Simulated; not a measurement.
The reference is MoS$_{2}$ in the 3R-MoS2 type structure (space group R3m, No. 160; layered, stacked along the Cartesian z axis).

```
CELL_PARAMETERS angstrom
      1.57655     0.91022     5.99710
     -1.57655     0.91022     5.99710
      0.00000    -1.82045     5.99710
ATOMIC_POSITIONS crystal
  Mo 0.00002 0.00002 0.00002
  S  0.75355 0.75355 0.75355
  S  0.57974 0.57974 0.57974
```

Cartesian axes are those of the cell as printed.

The values are results of an electronic-structure code, PBE-D3(BJ), PAW, cutoff 420 eV, no SOC, not measurements.

Strains are applied to the cell and any free atomic positions relax; under biaxial strain the out-of-plane vector relaxes too.

One change was made to it. Results:

The hole mass goes from 1.0 mₑ along k, 0.59 mₑ across (at T) to 1.0 mₑ along k, 0.58 mₑ across (at T); the band gap drops by 0.01 eV, from 0.77 eV to 0.76 eV; the shortest interatomic distance stays 2.399 Å.

Task: What was done to the base?
(A) biaxial strain −4.68 %, plane normal [001], relaxed out of plane
(B) biaxial strain −3.39 %, plane normal [001], relaxed out of plane
(C) uniaxial strain ε_zz = −0.20 %

Result: C, uniaxial strain ε_zz = −0.20 %. For comparison, the band gap in the other runs: biaxial strain −3.39 %, plane normal [001], relaxed out of plane gives 0.90 eV; biaxial strain −4.68 %, plane normal [001], relaxed out of plane gives 0.97 eV.

Masses are band curvatures over ±0.01 Å⁻¹ around the edge. Along k means along the line from Γ to the band edge. Stability against distortions was not tested.
